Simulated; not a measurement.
Terminations of the (100) surface of rock-salt TaC, measured from the surface 'clean 1x1'. Atoms come from or go to: C: graphite, Mo: bcc Mo, N: ½ N2(g), Nb: bcc Nb, O: ½ O2(g), Ru: hcp Ru, S: ⅛ S8(g), Si: silicon, Ta: bcc Ta, Ti: hcp Ti, W: bcc W, Y: hcp Y. ΔE is the energy of forming the row's surface from that one (negative: more stable at these reservoirs); the vacuum level's shift is aligned on the shared bottom. No zero-point or thermal terms. These are constructed structures in small cells; real faces may alloy, dewet or reconstruct in larger ones, and not all known structures of the face are among them. Slabs of about 14 Å with all that they carry, Fermi-Dirac smearing of 0.1 eV. Bottom of the slabs: a bare face, its two planes held. Relaxed from the named starts with such symmetry as they have, on meshes of like density; energies extrapolated to zero smearing; no spin-orbit coupling, no U. Spin-polarised runs, if any, are marked in brackets, and their order is one that fits the cell; the others ran without spin. A dash marks a value that is undefined for that row (no clear gap, or no work function of a gapped slab) or was not read reliably on its mesh.

The numbers are results of PBE (plane waves to 420 eV, PAW), not measurements.

```csv
surface,atoms added per 1x1,ΔE per 1x1 (eV),shift of the vacuum level (eV),work function (eV)
"a layer of Ti, one atom over each Ta",+1 Ti,(withheld),0.07,3.80
"Ti on half the Ta sites of the top plane, c(2x2)","-0.5 Ta, +0.5 Ti",-0.26,0.04,3.75
"Ru on half the Ta sites of the top plane, c(2x2)","+0.5 Ru, -0.5 Ta",1.75,0.57,4.30
"S on all C sites of the second plane (1 C–Ta, 1 S–Ta, 4 Ta–Ta bonds broke)","-1 C, +1 S",0.58,-0.15,3.52
"a layer of W, one atom over each Ta",+1 W,4.79,0.92,4.66
top plane replaced by MoO,"-1 C, +1 Mo, +1 O, -1 Ta",(withheld),-0.14,3.54
"a layer of Ta, one atom over each C",+1 Ta,0.90,0.57,4.26
"Si on half the Ta sites of the top plane, c(2x2)","+0.5 Si, -0.5 Ta",1.84,0.62,4.32
Y on all Ta sites of the second plane,"-1 Ta, +1 Y",(withheld),0.69,4.36
"N on half the C sites of the top plane, c(2x2)","-0.5 C, +0.5 N",-0.50,-0.09,3.59
"S on half the C sites of the top plane, c(2x2) (1 S–Ta bonds broke)","-0.5 C, +0.5 S",-0.69,0.66,4.36
"Nb on half the Ta sites of the top plane, c(2x2)","+0.5 Nb, -0.5 Ta",0.06,-0.03,3.66
```

**Question.** Some entries are withheld; supply them.

**Answer.** 
- a layer of Ti, one atom over each Ta, ΔE per 1x1 (eV): 2.52
- top plane replaced by MoO, ΔE per 1x1 (eV): -0.63
- Y on all Ta sites of the second plane, ΔE per 1x1 (eV): 1.41
